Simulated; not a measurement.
Base system: AlP in the zinc blende structure (space group F-43m, No. 216).

```
CELL_PARAMETERS angstrom
      0.00000     2.75388     2.75388
      2.75388     0.00000     2.75388
      2.75388     2.75388     0.00000
ATOMIC_POSITIONS crystal
  P  0.25000 0.25000 0.25000
  Al 0.00000 0.00000 0.00000
```

Cartesian axes are those of the cell as printed.

Calculations: PBE (PAW, scalar-relativistic without spin-orbit coupling).

Modification: the cell is stretched by 2.12 % along y with no lateral relaxation; the atoms relax in the strained cell.

Q: Predict the stress tensor and what it implies for the stiffness.

A: Stress of the strained cell less that of the base (GPa, compression positive):
```
  -1.20    0.00    0.00
   0.00   -2.62    0.00
   0.00    0.00   -1.20
```

Then −Δσ_ii/ε with ε = 0.0212 gives secant stiffness values (nonlinear terms included at this strain): C22 ≈ 124 GPa, C12 ≈ 57 GPa and C23 ≈ 57 GPa.

No phonon test of stability was made.
